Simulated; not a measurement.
The parent structure is ZnGeP₂ in the chalcopyrite structure (space group I-42d, No. 122; a = 5.4999 Å, c = 10.8447 Å). Axes: x, y, z lie along a, b, c of the conventional cell.

Computed with PBE (PAW; 420 eV plane waves; no SOC).

Perturbation: the cell is compressed by 2.25 % along z with no lateral relaxation, atoms relaxed at fixed cell.

Question: Predict the stress tensor and what it implies for the stiffness.

Answer: Stress of the strained cell less that of the base (GPa, compression positive):
```
   1.28    0.00    0.00
   0.00    1.28    0.00
   0.00    0.00    2.76
```

Then −Δσ_ii/ε with ε = -0.0225 gives secant stiffness values (nonlinear terms included at this strain): C33 ≈ 123 GPa, C13 ≈ 57 GPa and C23 ≈ 57 GPa.

Whether these cells are dynamically stable was not tested.
